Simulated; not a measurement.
**ZnS: response to strain**

Consider ZnS in the zinc blende structure (space group F-43m, No. 216; a = 5.4434 Å). Axes: x, y, z lie along the cube axes.

Strains are applied to the cell and any free atomic positions relax; under biaxial strain the out-of-plane vector relaxes too.

Method: PBE (plane waves to 420 eV, PAW, without spin-orbit coupling).

Notes on the quantities. energy relative to the base: free energy F.

| biaxial strain, plane normal [111], relaxed out of plane (%) | energy relative to the base (meV/atom) |
|---|---|
| -2.5 | 12.0 |
| -2.08 | 8.3 |
| -1.67 | 5.3 |
| -1.25 | 3.0 |
| -0.83 | ? |
| -0.42 | 0.3 |
| 0 | 0.0 |

Q: Fit ΔE = Aε² + Bε³ (ε in %) to the rows shown and predict the withheld row.

A: Least squares on the printed values gives A = 1.89 and B = -0.013 meV/atom (largest residual 0.0 meV/atom); this predicts 1.3 meV/atom, and the run gives 1.3 meV/atom, in agreement.

Stability against distortions was not tested.

The program is a first-principles code.
